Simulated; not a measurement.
Alloy series in VN

Base system: VN in the rock salt structure (space group Fm-3m, No. 225; a = 4.073 Å).

The other end (x = 1) is SbN in the rock salt structure (space group Fm-3m, No. 225; a hypothetical phase, not in the database extracts checked): 14.92 Å³/atom, gap zero; this end may not be an ambient phase.

Sb replaces a fraction x of V; each row is one arrangement (x, atoms in the cell, starting space group or random), relaxed within its starting space group. In the P4/mmm cell, symmetry holds every atom on its ideal site and only the cell can change shape; it ends well above the C2/m cell in energy per atom.

Level of theory: plane-wave PAW DFT at the PBEsol level (unnamed code 420 eV), no SOC.

```json
[
 {"case": "base", "largest site moment": "0.00 μB", "volume per atom": "8.45 Å³", "magnetic state": "non-magnetic"},
 {"case": "x(Sb) = 0.25, 8 atoms, Cmmm", "largest site moment": "0.83 μB", "volume per atom": "9.91 Å³", "magnetic state": "ferrimagnetic"},
 {"case": "x(Sb) = 0.5, 4 atoms, P4/mmm", "largest site moment": "…", "volume per atom": "…", "magnetic state": "ferromagnetic"},
 {"case": "x(Sb) = 0.5, 8 atoms, C2/m", "largest site moment": "0.41 μB", "volume per atom": "11.79 Å³", "magnetic state": "ferromagnetic"}
]
```

Q: Some entries are withheld; estimate them.

A: 
- x(Sb) = 0.5, 4 atoms, P4/mmm, largest site moment: 1.62 μB
- x(Sb) = 0.5, 4 atoms, P4/mmm, volume per atom: 11.73 Å³

Other magnetic orders, which the real material may have, were not ruled out. These are small ordered cells, not random alloys; other orderings at the same x differ. With Sb present, leaving out spin-orbit coupling can change the band edges. No phonon test of stability was made. Starting moments died away, wholly or in part, for x(Sb) = 0.25, 8 atoms, Cmmm, the base and x(Sb) = 0.5, 8 atoms, C2/m; another magnetic solution may exist. Spin-polarised in the final run: V3SbN4 and VSbN2; the other runs are not. A zero or small gap of SbN can be the functional's error rather than a property of the material.
